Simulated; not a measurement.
Reference: LaTe (Fm-3m), PBEsol, DFPT electron-phonon coupling, linearised Boltzmann equation (plane waves, PAW, scalar-relativistic); geometry: relaxed with this functional, without spin-orbit coupling.

```
LaTe
1.0
    0.00000     3.19449     3.19449
    3.19449     0.00000     3.19449
    3.19449     3.19449     0.00000
La Te
1 1
Cartesian
  0.00000   0.00000   0.00000
  3.19449   3.19449   3.19449
```

The resistivity at 300 K is 24 μΩ·cm.

Q: Replace Te by S on the same sites and relax. What happens?

A: LaS (Fm-3m): volume per atom 32.6 to 24.5 Å³; resistivity at 300 K falls (24 μΩ·cm to 13.9 μΩ·cm).

Q: Swap Te for Se, keeping the structure type. How do these values move?

A: LaSe (Fm-3m): volume per atom 32.6 to 27.3 Å³; resistivity at 300 K falls (24 μΩ·cm to 17.9 μΩ·cm).

Q: Swap Te for As, keeping the structure type. How do these values move?

A: LaAs (Fm-3m): volume per atom 32.6 to 28.5 Å³; resistivity at 300 K rises (24 μΩ·cm to 68 μΩ·cm).

Moves up to 11 % count as about the same. LaS, LaSe and LaTe are metals; LaAs is a semimetal, whose few carriers hang on a small band overlap that PBEsol tends to overstate. Harmonic phonons alone scatter; means over directions. Halving the electron mesh moves these values by up to 8 %; q meshes are mostly untested. Some of the runs warned that the eigensolver left states short of its tolerance. Spin-orbit coupling is left out.

Formula and space group known from diffraction (Crystallography Open Database), not checked to be the room-temperature form: LaAs (Fm-3m), LaS (Fm-3m), LaSe (Fm-3m), LaTe (Fm-3m).
